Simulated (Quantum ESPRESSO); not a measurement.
# Quantum ESPRESSO run on Ti3As (Pm-3n, 8 atoms in the cell): self-consistent single point

Level of theory: PBEsol, PseudoDojo standard norm-conserving (PBESOL) pseudopotentials (plane waves; Quantum ESPRESSO).

This input was run:

```fortran
&CONTROL
   calculation = 'scf'
   prefix = 'ti3as'
   outdir = './out'
   pseudo_dir = './'
   tprnfor = .true.
   tstress = .true.
/
&SYSTEM
   ibrav = 1
   celldm(1) = 9.4897699609
   nat = 8
   ntyp = 2
   ecutwfc = 85
   occupations = 'smearing'
   smearing = 'methfessel-paxton'
   degauss = 0.0147
/
&ELECTRONS
   conv_thr = 1e-10
   mixing_beta = 0.4
/
ATOMIC_SPECIES
Ti    47.8670  Ti.upf
As    74.9216  As.upf
ATOMIC_POSITIONS {crystal}
Ti    0.5000000000    0.2500000000    0.0000000000
Ti    0.5000000000    0.7500000000    0.0000000000
Ti    0.2500000000    0.0000000000    0.5000000000
Ti    0.7500000000    0.0000000000    0.5000000000
Ti    0.0000000000    0.5000000000    0.2500000000
Ti    0.0000000000    0.5000000000    0.7500000000
As    0.5000000000    0.5000000000    0.5000000000
As    0.0000000000    0.0000000000    0.0000000000
K_POINTS {automatic}
4 4 4  0 0 0
```

Output (repeated stretches shortened):

```
     G-vector sticks info
     --------------------
     sticks:   dense  smooth     PW     G-vecs:    dense   smooth      PW
     Sum        2433    2433    681                90447    90447   13517

     bravais-lattice index     =            1
     lattice parameter (alat)  =       9.4898  a.u.
     unit-cell volume          =     854.6082 (a.u.)^3
     number of atoms/cell      =            8
     number of atomic types    =            2
     number of electrons       =       102.00
     number of Kohn-Sham states=           61
     kinetic-energy cutoff     =      85.0000  Ry
     charge density cutoff     =     340.0000  Ry
     scf convergence threshold =      1.0E-10
     mixing beta               =       0.4000
     number of iterations used =            8  plain     mixing
     Exchange-correlation= PBESOL
                           (   1   4  10   8   0   0   0)

     crystal axes: (cart. coord. in units of alat)
               a(1) = (   1.000000   0.000000   0.000000 )
               a(2) = (   0.000000   1.000000   0.000000 )
               a(3) = (   0.000000   0.000000   1.000000 )

     reciprocal axes: (cart. coord. in units 2 pi/alat)
               b(1) = (  1.000000  0.000000  0.000000 )
               b(2) = (  0.000000  1.000000  0.000000 )
               b(3) = (  0.000000  0.000000  1.000000 )

     ./Ti.upf
     Pseudo is Norm-conserving + core correction, Zval = 12.0
     Using radial grid of 1586 points,  6 beta functions with:

     ./As.upf
     Pseudo is Norm-conserving + core correction, Zval = 15.0
     Using radial grid of 1342 points,  6 beta functions with:

     atomic species   valence    mass     pseudopotential
     Ti               12.00    47.86700     Ti( 1.00)
     As               15.00    74.92160     As( 1.00)

     48 Sym. Ops., with inversion, found (24 have fractional translation)

   Cartesian axes

     site n.     atom                  positions (alat units)
         1        Ti     tau(   1) = (   0.5000000   0.2500000   0.0000000  )
         2        Ti     tau(   2) = (   0.5000000   0.7500000   0.0000000  )
         3        Ti     tau(   3) = (   0.2500000   0.0000000   0.5000000  )
         4        Ti     tau(   4) = (   0.7500000   0.0000000   0.5000000  )
         5        Ti     tau(   5) = (   0.0000000   0.5000000   0.2500000  )
         6        Ti     tau(   6) = (   0.0000000   0.5000000   0.7500000  )
         7        As     tau(   7) = (   0.5000000   0.5000000   0.5000000  )
         8        As     tau(   8) = (   0.0000000   0.0000000   0.0000000  )

     number of k points=    10  Methfessel-Paxton smearing, width (Ry)=  0.0147
                       cart. coord. in units 2pi/alat
        k(    1) = (   0.0000000   0.0000000   0.0000000), wk =   0.0312500
        k(    2) = (   0.0000000   0.0000000   0.2500000), wk =   0.1875000
        k(    3) = (   0.0000000   0.0000000  -0.5000000), wk =   0.0937500
   [... 7 lines left out ...]

     Dense  grid:    90447 G-vectors     FFT dimensions: (  60,  60,  60)

     Initial potential from superposition of free atoms

     starting charge     101.9907, renormalised to     102.0000

     Self-consistent Calculation

     iteration #  1     ecut=    85.00 Ry     beta= 0.40
     Davidson diagonalization with overlap
     ethr =  1.00E-02,  avg # of iterations =  2.3

     Threshold (ethr) on eigenvalues was too large:
     Diagonalizing with lowered threshold

     Davidson diagonalization with overlap
     ethr =  2.04E-04,  avg # of iterations =  6.8

     total energy              =   -1135.64106460 Ry
     estimated scf accuracy    <       0.25216212 Ry

     iteration #  2     ecut=    85.00 Ry     beta= 0.40
     Davidson diagonalization with overlap
     ethr =  2.47E-04,  avg # of iterations =  2.0

     total energy              =   -1135.65826344 Ry
     estimated scf accuracy    <       0.02563056 Ry

     iteration #  3     ecut=    85.00 Ry     beta= 0.40
     Davidson diagonalization with overlap
     ethr =  2.51E-05,  avg # of iterations =  7.0

     total energy              =   -1135.66681801 Ry
     estimated scf accuracy    <       0.00253489 Ry

   [... 6 blocks of this kind left out ...]

     iteration # 10     ecut=    85.00 Ry     beta= 0.40
     Davidson diagonalization with overlap
     ethr =  1.90E-12,  avg # of iterations =  8.6

     total energy              =   -1135.66723458 Ry
     estimated scf accuracy    <          3.7E-10 Ry

     iteration # 11     ecut=    85.00 Ry     beta= 0.40
     Davidson diagonalization with overlap
     ethr =  3.66E-13,  avg # of iterations =  4.9

     End of self-consistent calculation

          k = 0.0000 0.0000 0.0000 ( 11123 PWs)   bands (ev):

   -41.2285 -41.1620 -41.1620 -40.9780 -40.9780 -40.9780 -20.8857 -20.8857
   -20.8826 -20.8826 -20.8781 -20.8781 -20.8781 -20.8766 -20.8766 -20.8766
   -18.1567 -18.1567 -18.0498 -17.7259 -17.7259 -17.7259 -17.4562 -17.4562
   -17.4562 -17.4449 -17.4449 -17.4449 -17.3754 -17.3754 -17.3754 -16.8727
   -16.8727 -16.8727   2.8085   3.7546  10.6708  10.6708  10.6708  11.2929
    11.2929  11.2929  12.9860  12.9860  13.4544  13.5286  13.5286  13.5286
    14.5586  14.8343  14.8343  14.8343  15.4721  15.4721  15.5067  17.5068
    17.5068  17.5068  17.9428  17.9428  17.9548

          k = 0.0000 0.0000 0.2500 ( 11288 PWs)   bands (ev):

   -41.2140 -41.1694 -41.1404 -41.0078 -40.9780 -40.9780 -20.8855 -20.8853
   -20.8833 -20.8831 -20.8779 -20.8777 -20.8777 -20.8768 -20.8763 -20.8763
   -18.1523 -18.1175 -17.9338 -17.7203 -17.7203 -17.6769 -17.4943 -17.4943
   -17.4812 -17.4445 -17.4017 -17.4017 -17.3877 -17.3877 -17.3874 -17.0646
   -16.8729 -16.8729   3.0087   3.6867  10.3388  10.5299  10.7627  10.7627
    11.3480  11.3480  13.0284  13.5684  13.6240  13.6240  13.9038  13.9758
    14.6295  14.7810  14.7810  14.8337  15.3568  15.4040  16.3569  16.6415
    17.3397  17.3397  17.6917  17.7781  17.8282

   [... 8 blocks of this kind left out ...]

     the Fermi energy is    15.0656 ev

!    total energy              =   -1135.66723458 Ry
     estimated scf accuracy    <          5.4E-12 Ry
     smearing contrib. (-TS)   =      -0.00167847 Ry
     internal energy E=F+TS    =   -1135.66555611 Ry

     The total energy is F=E-TS. E is the sum of the following terms:
     one-electron contribution =    -383.58050914 Ry
     hartree contribution      =     240.39918499 Ry
     xc contribution           =    -198.48996206 Ry
     ewald contribution        =    -793.99426991 Ry

     convergence has been achieved in  11 iterations

     Forces acting on atoms (cartesian axes, Ry/au):

     atom    1 type  1   force =     0.00000000    0.00000000    0.00000000
   [... zero for the other atoms too ...]

     Total force =     0.000000     Total SCF correction =     0.000000

          total   stress  (Ry/bohr**3)                   (kbar)     P=      -49.84
  -0.00033881   0.00000000   0.00000000          -49.84        0.00        0.00
   0.00000000  -0.00033881   0.00000000            0.00      -49.84        0.00
   0.00000000   0.00000000  -0.00033881            0.00        0.00      -49.84

   JOB DONE.
```

The run converged in 11 iterations.

The starting cell comes from a database of computed structures (which also holds hypothetical and non-ambient phases and stackings), without a prior relaxation at this level. Spin polarisation is off, so a magnetic state, if there is one, cannot be reached. With a pressure of about -5 GPa the cell is away from its equilibrium volume at this level.

Cost on one core of a shared machine: roughly 2 min.
